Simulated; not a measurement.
## Parameter sweep on ZnSnO₃ (R3c, 10 atoms in the cell)

```
CELL_PARAMETERS angstrom
      2.72574     1.57371     4.83062
     -2.72574     1.57371     4.83062
      0.00000    -3.14742     4.83062
ATOMIC_POSITIONS crystal
  Zn 0.28407 0.28407 0.28407
  Zn 0.78407 0.78407 0.78407
  Sn 0.00184 0.00184 0.00184
  Sn 0.50184 0.50184 0.50184
  O  0.89277 0.21281 0.60710
  O  0.60710 0.89277 0.21281
  O  0.21281 0.60710 0.89277
  O  0.10710 0.71281 0.39277
  O  0.71281 0.39277 0.10710
  O  0.39277 0.10710 0.71281
```

Base run A: PBEsol, PAW files made with PBE, self-consistent single point.

Its settings: basis.ecutwfc = 30.9 Ry; kpoints.mp_grid.grid = 6 6 6; kpoints.mp_grid.shift = 0.5 0.5 0.5; hamiltonian.xc = pbesol; hamiltonian.pseudopotentials = {kind: paw} (the program's default PAW files); scf.occupations.method = fixed.

The starting cell comes from a database of computed structures (which also holds hypothetical and non-ambient phases and stackings), without a prior relaxation at this level. Its lattice was rescaled by a random factor within 2.5 % of one. In the base run, with a pressure of about -15 GPa the cell is away from its equilibrium volume at this level. The program's pressure includes its estimate of the finite-basis (Pulay) stress. The shifted mesh does not hold Γ, so a gap read on it misses any band edge there.

ΔF is the free energy per atom less that of run A. 

The shift 0 0 0.5 breaks the crystal's threefold symmetry, so run I needs more k-points than the other 6 6 6 meshes.

```
run  kpoints.mp_grid.grid, kpoints.mp_grid.shift  ΔF (meV/atom)  pressure (GPa)  largest force (eV/Å)  gap on the mesh (eV)  k-points
---  -------------------------------------------  -------------  --------------  --------------------  --------------------  --------
A                             6 6 6, 0.5 0.5 0.5           0.00          -14.65                 0.119                 0.906        28
B                                 3 3 3, default           1.69          -14.73                 0.120                 0.624         6
C                             3 3 3, 0.5 0.5 0.5           0.09          -14.64                 0.117                 1.442         6
D                                 4 4 4, default           0.35          -14.68                 0.120                 0.626        13
E                             4 4 4, 0.5 0.5 0.5           0.02          -14.65                 0.119                 1.160        10
F                                 5 5 5, default           0.09          -14.66                 0.119                 0.626        19
G                             5 5 5, 0.5 0.5 0.5           0.00          -14.65                 0.119                 1.003        19
H                                 6 6 6, default           0.03          -14.65                 0.119                 0.626        32
I                                 6 6 6, 0 0 0.5           0.01          -14.65                 0.119                 0.936        63
```

Run E against A: The free energy is nearly the same (within 1 meV/atom), the pressure stays at -14.65 GPa, the largest force stays at 0.119 eV/Å and the gap on the mesh goes from 0.906 to 1.160 eV.

Run B against A: The free energy rises by 1.7 meV/atom, the pressure hardly changes (-14.65 to -14.73 GPa), the largest force moves little (0.119 to 0.120 eV/Å) and the gap on the mesh goes from 0.906 to 0.624 eV.

Keys are those of the program.
